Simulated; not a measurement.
Relaxation of the atoms of NbIr (P4/mmm, 2 atoms in the cell) at several settings

```
CELL_PARAMETERS angstrom
      2.85035     0.00000     0.00000
      0.00000     2.85035     0.00000
      0.00000     0.00000     3.86100
ATOMIC_POSITIONS crystal
  Ir 0.00000 0.00000 0.00000
  Nb 0.50000 0.50000 0.50000
```

Base: PBEsol, default PAW files made with PBE. Its settings: kpoints.mp_grid.grid = 8 8 6; hamiltonian.xc = pbesol; hamiltonian.pseudopotentials = {kind: paw} (the program's default PAW files); scf.occupations.method = cold; scf.occupations.width = 0.136 eV. Starting volume 15.68 Å³ per atom.

Each line gives the change from the base single point and the result:

- atoms moved at random; scf.convergence.dr2_threshold: default (1e-07 eV) → 0.001 eV; relax: default → atoms; relax.f_tol: default → 0.03 eV/Å: pressure -2.20 GPa; largest force (vector length) 0.027 eV/Å; relaxation steps 3; free energy against the base single point 0.2 meV/atom.
- atoms moved at random; relax: default → atoms; relax.f_tol: default → 0.1 eV/Å: pressure -2.21 GPa; largest force (vector length) 0.004 eV/Å; relaxation steps 3; free energy against the base single point 0.0 meV/atom.
- atoms moved at random; relax: default → atoms; relax.f_tol: default → 0.03 eV/Å: pressure -2.21 GPa; largest force (vector length) 0.003 eV/Å; relaxation steps 4; free energy against the base single point 0.0 meV/atom.

The starting cell comes from a database of published, mostly measured structures (it also holds non-ambient and calculated ones), without a prior relaxation at this level. Spin polarisation is off. The program's pressure includes its estimate of the finite-basis (Pulay) stress.

Keys are those of the program.
